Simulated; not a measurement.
PtSe2, response to strain

The parent structure is PtSe₂ in the CdI2 type structure (space group P-3m1, No. 164; a = 3.772 Å, c = 4.821 Å; layered; relaxed with 0.1 eV smearing). Axes: x lies along a and z along c of the hexagonal cell.

Strains are applied to the cell and any free atomic positions relax; under biaxial strain the out-of-plane vector relaxes too.

All numbers come from PBE-D3(BJ)/PAW, no SOC.

Notes on the quantities. in-plane stress: mean in-plane stress (compression positive).

```csv
variant,out-of-plane strain,in-plane stress,shortest interatomic distance
base,–,–,252.6 pm
"biaxial strain −3.00 %, plane normal [001], relaxed out of plane",+4.58 %,+5.9 GPa,250.5 pm
"biaxial strain −2.50 %, plane normal [001], relaxed out of plane",+3.73 %,+4.9 GPa,250.8 pm
"biaxial strain −2.00 %, plane normal [001], relaxed out of plane",+2.92 %,+3.9 GPa,…
"biaxial strain −1.00 %, plane normal [001], relaxed out of plane",+1.41 %,+1.9 GPa,251.8 pm
"biaxial strain −0.50 %, plane normal [001], relaxed out of plane",+0.69 %,+1.0 GPa,252.2 pm
"biaxial strain +0.50 %, plane normal [001], relaxed out of plane",-0.67 %,-1.0 GPa,253.0 pm
"biaxial strain +1.00 %, plane normal [001], relaxed out of plane",…,-1.9 GPa,253.5 pm
"biaxial strain +1.50 %, plane normal [001], relaxed out of plane",-1.96 %,-2.8 GPa,253.9 pm
"biaxial strain +2.00 %, plane normal [001], relaxed out of plane",…,-3.7 GPa,…
```

### Question
What belongs in the blanks?

### Answer

- biaxial strain −2.00 %, plane normal [001], relaxed out of plane, shortest interatomic distance: 251.1 pm
- biaxial strain +1.00 %, plane normal [001], relaxed out of plane, out-of-plane strain: -1.33 %
- biaxial strain +2.00 %, plane normal [001], relaxed out of plane, out-of-plane strain: -2.58 %
- biaxial strain +2.00 %, plane normal [001], relaxed out of plane, shortest interatomic distance: 254.4 pm

Whether these cells are dynamically stable was not tested. All final runs are without spin polarisation.
